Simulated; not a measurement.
Consider SrO in the rock salt structure (space group Fm-3m, No. 225; a = 5.1225 Å).

The values are results of PBEsol/PAW, scalar-relativistic without spin-orbit coupling, not measurements.

For the base:

| Property | Value |
|---|---|
| Gap character | indirect, Γ → X |
| Gap between the host's bands | 3.20 eV |

Now apply this change: 0.168 holes added to each cell, a density of 5.0×10^21 cm⁻³, with a uniform compensating background at fixed cell and a 300 K Fermi–Dirac width.

### Question
What happens to the gap character, Fermi level from band edge and gap between the host's bands?

### Answer
The gap character is still indirect, Γ → X; the Fermi level relative to the doped band's edge (positive inside the band; to 0.05 eV) amounts to +0.10 eV; the gap between the host's bands increases by 0.348 eV to 3.54 eV.

Carriers are added with a uniform compensating background; total energy and stress of such cells depend on the potential's zero and are not compared; many-body gap narrowing is missing at this level. The run was not spin-polarised, though holes in narrow O 2p bands can favour ferromagnetism; stability against this and against distortions was not tested.
